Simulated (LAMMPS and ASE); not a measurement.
Interatomic potentials scored against PBE on 6 thermal frames of SiTe3 melt or glass, 64 atoms, from CHGNet MD at 300 K and 0 GPa (started from the quench; by its diffusion the run was neither plainly solid nor liquid).

Reference: DFT, PBE, plane waves, the unnamed code's soft norm-conserving pseudopotentials, run with the unnamed code at one k-point, whose own sampling error enters the misses (most for metals); rms force 0.50 eV/Å, static pressure 0.8 GPa, which carries the basis error of a finite cutoff. Potentials ran in LAMMPS and ASE. The frames were drawn by CHGNet 0.3.0, so they sample the structures that it prefers, which may differ from those of PBE. The MPtrj networks were trained on PBE and PBE+U, and their training set holds relaxations of crystals, not melts or glasses. Potentials trained on another functional, or fitted to measurement, also carry the gap between that and the reference.

- SevenNet-l3i5: SevenNet-l3i5, trained on MPtrj
- CHGNet 0.3.0: CHGNet 0.3.0, trained on MPtrj (PBE and PBE+U)
- CHGNet r2SCAN: CHGNet transfer-learned on r2SCAN data
- SevenNet-0: SevenNet-0, trained on MPtrj

```tsv
potential	force RMSE (eV/Å)	RMSE over rms force	force correlation	relative energy RMSE (meV/atom)	static pressure miss (GPa)
SevenNet-l3i5	0.25	0.50	0.87	9.6	-0.2
SevenNet-0	0.29	0.58	0.82	16	-0.6
CHGNet 0.3.0	0.33	0.66	0.76	23	-0.8
CHGNet r2SCAN	0.38	0.76	0.70	23	-1.3
```
